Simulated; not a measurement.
## KMgH3, pressure series

The parent structure is KMgH3 in the cubic perovskite structure (space group Pm-3m, No. 221; a = 3.976 Å).

Cell and atoms are relaxed at each pressure.

Calculations: plane-wave PAW DFT at the PBEsol level (unnamed code 420 eV), no spin-orbit coupling, earlier PAW set.

| pressure (GPa) | volume per atom (Å³/atom) |
|---|---|
| -2 | 13.365 |
| -1 | 12.941 |
| 0 | 12.574 |
| 7 | 10.863 |
| 15 | 9.732 |
| 30 | 8.462 |
| 50 | 7.454 |
| 75 | ? |
| 100 | 6.097 |

**Question.** Fit the third-order Birch–Murnaghan form P(V) = (3B₀/2)[(V₀/V)^(7/3) − (V₀/V)^(5/3)]·[1 + (3/4)(B₀′ − 4)((V₀/V)^(2/3) − 1)] (squares taken in P) to the rows shown and predict the withheld row.

**Answer.** Least squares on the printed values gives V₀ = 12.575 Å³/atom, B₀ = 36.1 GPa, B₀′ = 3.8; this predicts 6.654 Å³/atom, and the run gives 6.652 Å³/atom, 0.002 lower.

Load acts through the strain it causes; cell and atoms are relaxed under it. No phonon test of stability was made. No other phases were tried under pressure. Many cubic perovskites are stable only at high temperature; tilts and polar distortions were not tested.
